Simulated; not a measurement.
Model: wurtzite AlN(10-10), 3x2 cell, 3 double layers, lowest double layer fixed; cell 9.3 x 10.0 Å; about 6 Å thick over its heavy atoms, 24 atoms held. These are PBE-D3(BJ) (plane waves to 420 eV, PAW) values and carry that method's errors. Sampling: 1x1x1 k points. The slab states were run without spin polarisation. A thicker slab, a larger cell or a denser mesh can move such energies by a tenth of an eV or more. All energies are electronic energies at 0 K, without vibrations. Relaxed states are local minima reached from one prepared geometry each.

One PH3 a cell is brought to wurtzite AlN(10-10). Relaxed result near the molecule:

```
atom    x (Å)  y (Å)   z (Å)
------  -----  -----  ------
N(24)   3.114  1.851   7.228
Al(37)  3.114  5.058   7.122
P(a0)   3.111  4.289   9.497
H(a1)   4.159  4.820  10.294
H(a2)   2.024  4.787  10.264
H(a3)   3.124  2.942   9.931
```

**Question.** What is the adsorption energy against the free PH3 and the slab before, and how much of it is dispersion?

**Answer.** -1.01 eV (negative: bound); the D3 term gives -0.34 eV of it. Bonds to the surface: Al(37)-P(a0) 2.50 Å.
